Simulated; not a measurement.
Start of a relaxation of rock-salt TaC (0 0 1) on antifluorite Mg2Si (0 0 1) (film strained to the substrate, started from cuts of the bulks and a machine-learned relaxation; slabs Mg10Si6 and C12Ta12, which can lie off the formulas), prepared with a machine-learned potential:

```xyz
40
Lattice="4.4995 0.0000 -0.0150 0.0000 4.4995 -0.0487 0.6430 1.1530 31.3091" Properties=species:S:1:pos:R:3 pbc="T T T"
Mg     2.2451     3.7553     2.3693
Mg     4.5067     1.6587     2.3619
Mg     2.2317     4.3516     8.7134
Mg     4.4768     2.0984     8.6960
Mg     4.4794     1.9107     5.5226
Mg     2.2328     4.2504     5.5042
Mg     2.3989     4.3456    15.0738
Mg     4.6093     2.1129    15.0737
Mg     4.5395     2.0595    11.8867
Mg     2.2617     4.2976    11.8929
Si     4.4871     4.0372     3.9372
Si     2.2558     1.4626     0.8905
Si     4.5021     4.3177    10.2492
Si     2.2353     2.0324     7.1496
Si     4.6716     4.3884    16.4467
Si     2.3281     2.0716    13.4117
C      2.8609     2.4362    21.4486
C      0.6018     4.6786    21.4097
C      0.5949     2.3942    19.2422
C      2.8227     4.6558    19.2199
C      2.8897     2.5072    25.8886
C      0.6354     4.7567    25.8895
C      0.6321     2.4776    23.7038
C      2.8770     4.7301    23.6746
C      2.8987     2.5610    30.2986
C      0.6492     4.8111    30.4058
C      0.6449     2.5400    28.1653
C      2.8934     4.7875    28.1377
Ta     0.6113     2.4303    21.4316
Ta     2.8565     4.6853    21.4079
Ta     2.8389     2.4049    19.3196
Ta     0.5803     4.6463    19.2005
Ta     0.6414     2.5068    25.9226
Ta     2.8884     4.7578    25.8931
Ta     2.8817     2.4791    23.6672
Ta     0.6291     4.7256    23.6365
Ta     0.6466     2.5596    30.3261
Ta     2.8988     4.8220    30.2973
Ta     2.8950     2.5393    28.1019
Ta     0.6460     4.7917    28.1658
```

All values below come from PBE (plane waves to 420 eV, PAW). Spin–orbit coupling is left out; the runs are not spin-polarised. Its k-point mesh 6×6×1, Fermi–Dirac width 0.05 eV.

Held fixed: cell quantities a, b, gamma; free forces relaxed under 0.04 eV/Å.

Question: What does it relax into, and how much energy is released?

Answer: The energy falls by 1.287 eV, and the end has space group P1.

```xyz
40
Lattice="4.4982 0.0021 0.1085 0.0006 4.4985 -0.1071 1.5000 0.7380 30.5100" Properties=species:S:1:pos:R:3 pbc="T T T"
Mg     2.1837     3.9023     2.3670
Mg     4.4350     1.6513     2.4730
Mg     2.0364     4.0447     8.7108
Mg     4.2843     1.7959     8.8180
Mg     4.3595     1.7233     5.6449
Mg     2.1097     3.9707     5.5380
Mg     1.8871     4.1985    15.0587
Mg     4.1277     1.9504    15.1647
Mg     4.2064     1.8720    11.9918
Mg     1.9572     4.1204    11.8846
Si     4.3938     3.9360     3.9855
Si     2.2207     1.6194     0.9525
Si     4.2445     4.0835    10.3551
Si     2.0731     1.7588     7.1734
Si     4.0985     4.2375    16.5794
Si     1.9163     1.9116    13.5442
C      3.9591     2.1014    20.6819
C      1.7095     4.3489    20.5774
C      1.7669     2.0439    18.3524
C      4.0120     4.2974    18.4741
C      3.8495     2.2074    25.1552
C      1.6009     4.4560    25.0396
C      1.6526     2.1550    22.8928
C      3.9013     4.4052    22.8860
C      3.7446     2.3124    29.5661
C      1.4937     4.5638    29.5807
C      1.5467     2.2602    27.3562
C      3.7967     4.5109    27.3589
Ta     1.7083     2.1008    20.6676
Ta     3.9571     4.3511    20.6852
Ta     4.0105     2.0483    18.5531
Ta     1.7628     4.2978    18.4502
Ta     1.5989     2.2077    25.1259
Ta     3.8495     4.4570    25.1072
Ta     3.9025     2.1561    22.9354
Ta     1.6536     4.4033    22.8059
Ta     1.4966     2.3106    29.4836
Ta     3.7448     4.5608    29.4877
Ta     3.7982     2.2594    27.3559
Ta     1.5494     4.5087    27.2644
```
